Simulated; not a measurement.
Start from Ni₂Si (space group P6_3/mmc, No. 194; a = 3.872 Å, c = 4.930 Å; non-magnetic).

The values are results of plane-wave PAW DFT at the r2SCAN level (unnamed code 500 eV), without spin-orbit coupling, earlier PAW set, not measurements.

For the base:

Lattice parameter a: 3.872 Å
c/a ratio: 1.273

The change: full substitution Ni → Hg, then cell and atoms are relaxed.

Q: Estimate the effect on the lattice parameter a and c/a ratio.

A: The lattice parameter a grows by 1.401 Å (3.872 Å → 5.273 Å); the c/a ratio shrinks by 0.231 (1.273 → 1.042).

Stability against distortions was not tested. As relaxed here, Hg2Si is a hypothetical phase, not in the database extracts checked. Starting moments died away, wholly or in part, for the base; another magnetic solution may exist. All final runs are without spin polarisation. Hg2Si changed shape or symmetry markedly on relaxing and may have left the parent's structure type.
